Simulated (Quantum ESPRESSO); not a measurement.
# Relaxation of the atoms of MnSb (P6_3/mmc, 4 atoms in the cell) at several settings

```
CELL_PARAMETERS angstrom
      4.19524     0.00000     0.00000
     -2.09762     3.63318     0.00000
      0.00000     0.00000     5.84568
ATOMIC_POSITIONS crystal
  Mn 0.00000 0.00000 0.00000
  Mn 0.00000 0.00000 0.50000
  Sb 0.66667 0.33333 0.75000
  Sb 0.33333 0.66667 0.25000
```
Moments meant for the start (each program seeds them in its own way; μB, in the order of the atoms Mn Mn Sb Sb): 4.0 4.0 0.0 0.0.

Base: PBEsol, GBRV 1.5 ultrasoft (PBESOL) pseudopotentials (Quantum ESPRESSO). Its settings: ecutwfc = 50 Ry; ecutrho = 400 Ry; occupations = smearing; smearing = cold; degauss = 0.019992 Ry; nspin = 2; potentials = {Mn: mn_pbesol_v1.5.uspp.F.UPF, Sb: sb_pbesol_v1.4.uspp.F.UPF}; K_POINTS = automatic 5 5 3 0 0 0; conv_thr = 1e-10 Ry; mixing_beta = 0.4. Starting volume 22.28 Å³ per atom.

Each line gives the change from the base single point and the result:

- atoms moved at random; calculation: scf → relax; tprnfor: true → default; tstress: true → default; forc_conv_thr: default → 0.00019 Ry/bohr: largest force (vector length) 0.005 eV/Å; relaxation steps 9; free energy against the base single point 0.0 meV/atom.
- atoms moved at random; calculation: scf → relax; tprnfor: true → default; tstress: true → default; conv_thr: 1e-10 Ry → 7.3e-05 Ry; forc_conv_thr: default → 0.0012 Ry/bohr: largest force (vector length) 0.036 eV/Å; relaxation steps 10; free energy against the base single point 0.1 meV/atom.

The starting cell comes from a database of computed structures (which also holds hypothetical and non-ambient phases and stackings), without a prior relaxation at this level. Its lattice was rescaled by a random factor within 2.5 % of one. The magnetic order is the one reached from the typed start; others were not searched systematically. Without a gap this mesh is coarse (it stands for a supercell whose shortest vector is 18 Å).

Left out of this page: 1 run of the series outside the window shown, repeating another row's setting, or not comparable.
